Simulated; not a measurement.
Start from Li2O in the anti-fluorite structure (space group Fm-3m, No. 225).

```yaml
crystal:
  lattice:
    - [0.00000, 2.31307, 2.31307]
    - [2.31307, 0.00000, 2.31307]
    - [2.31307, 2.31307, 0.00000]
  atoms:
    - { symbol: O, position: [0.00000, 0.00000, 0.00000] }
    - { symbol: Li, position: [0.25000, 0.25000, 0.25000] }
    - { symbol: Li, position: [0.75000, 0.75000, 0.75000] }
```

Cartesian axes are those of the cell as printed.

Method: PBE (PAW, no SOC).

Small strains at fixed cell, atoms relaxed; stresses less that of the base, compression positive, in the order xx, yy, zz, yz, xz, xy:

| strain tensor components (%) | stress (GPa) |
|---|---|
| 0.00, 0.00, 0.00, 0.00, -0.65, 0.00 | 0.02, 0.01, 0.02, 0.00, 0.72, 0.00 |
| 0.46, 0.00, 0.00, 0.00, 0.00, 0.00 | -0.93, -0.08, -0.08, 0.00, 0.00, 0.00 |
| 0.00, 0.00, 0.74, 0.00, 0.00, 0.00 | -0.12, -0.12, -1.48, 0.00, 0.00, 0.00 |
| 0.02, -1.47, 0.56, -0.79, -0.83, 0.75 | 0.22, 2.96, -0.80, 0.88, 0.90, -0.85 |

**Question.** Extract the cubic elastic constants and what follows from them, and test mechanical stability.

**Answer.** With σ_ii = C11 ε_ii + C12 (tr ε − ε_ii) and σ_ij = 2 C44 ε_ij (tension positive), least squares gives C11 ≈ 207 GPa, C12 ≈ 22 GPa and C44 ≈ 55 GPa (finite strains leave residuals up to 0.1 GPa, which matter most for the small C12: the two uniaxial rows alone give a clearly lower value). Then B = (C11 + 2 C12)/3 ≈ 84 GPa, C′ = (C11 − C12)/2 ≈ 92 GPa and the Zener ratio C44/C′ ≈ 0.6. The Born criteria for a cubic crystal are met. Phonon stability is a separate test, not made here.
